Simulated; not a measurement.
ZnSiP2 under a change: biaxial strain −3.56 %, plane normal [001], relaxed out of plane

The reference is ZnSiP2 in the chalcopyrite structure (space group I-42d, No. 122; a = 5.378 Å, c = 10.466 Å). Axes: x, y, z lie along a, b, c of the conventional cell.

Modification: compressive biaxial strain of 3.56 % in the plane normal to [001], as in epitaxy on a mismatched substrate; the out-of-plane cell vector and the atoms relax.

All numbers come from r2SCAN (PAW; 500 eV plane waves; no spin-orbit coupling). k-mesh 9×9×9 (Γ-centred); smearing 0.05 eV (Fermi–Dirac).

The volume per atom falls by 0.763 Å³, from 18.92 Å³ to 18.15 Å³ and the space group stays I-42d (No. 122). The shortest interatomic distance shrinks by 0.0206 Å (2.256 Å → 2.236 Å) and the energy increases by 24 meV/atom. The band gap drops by 0.139 eV, from 1.55 eV to 1.42 eV and the gap character becomes indirect, Γ → M–S (33 % along) (base: direct at Γ). The smallest direct gap increases by 0.24 eV to 1.79 eV and the width of the top valence band is still 1.27 eV. The valence-band top at Γ (three highest levels, from the VBM) changes from 0.00, -0.13, -0.13 eV to 0.00, 0.00, -0.24 eV and the out-of-plane strain amounts to +3.18 %. The ratio −ε⊥/ε∥ comes out as 0.89 and the mean in-plane stress (compression positive) is +6.1 GPa.

Stability against distortions was not tested.
